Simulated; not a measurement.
Starting structure for a constructed model of the (110) surface of bcc W, a layer of Co in place of the second plane (bottom of the slab: a bare face, its two planes held).

```yaml
crystal:
  lattice:
    - [2.75768, 0.00000, 0.00000]
    - [-0.91923, 2.59996, 0.00000]
    - [0.00000, 0.00000, 27.00000]
  atoms:
    - { symbol: W, position: [0.50000, 0.50000, 0.29952] }
    - { symbol: W, position: [0.00000, 0.00000, 0.38291] }
    - { symbol: W, position: [0.50000, 0.50000, 0.46630] }
    - { symbol: W, position: [0.00000, 0.00000, 0.54970] }
    - { symbol: Co, position: [0.50000, 0.50000, 0.62509] }
    - { symbol: W, position: [0.00000, 0.00000, 0.70048] }
```

The numbers are results of PBE (plane waves to 420 eV, PAW), not measurements.

Model: 6-atom slab, 10.8 Å thick at the start with caps and adatoms (thin: gaps and levels are the slab's own), 14x14x1 mesh, Fermi-Dirac 0.1 eV, dipole correction, 2 atoms held, the rest relaxed; symmetry of the start imposed; spin-polarised (Co started at 2 μB but ended without a moment; other magnetic starts not compared), no spin-orbit, no U. Held atoms (counted from 1): 1, 2.

Problem. Which atoms move most when this structure relaxes, how far, and what energy is gained?

Solution. the energy falls by 0.086 eV. In PBE it lies 0.13 eV a 1x1 cell over the lowest computed structure of the same composition (a layer of Co in place of the third plane). Moves over a fifth of the largest (Å, atoms counted from 1):

```
atom    Δx    Δy     Δz
----  ----  ----  -----
W6    0.00  0.00  -0.24
Co5   0.00  0.00  -0.10
```

Path of the relaxation:

```json
[
 {"step": "1", "E − E_final (eV)": "0.086", "largest force component (eV/Å)": "0.771"},
 {"step": "2", "E − E_final (eV)": "0.009", "largest force component (eV/Å)": "0.456"},
 {"step": "3", "E − E_final (eV)": "0.002", "largest force component (eV/Å)": "0.201"},
 {"step": "4", "E − E_final (eV)": "0.000", "largest force component (eV/Å)": "0.007"},
 {"step": "5", "E − E_final (eV)": "0.000", "largest force component (eV/Å)": "0.007"}
]
```
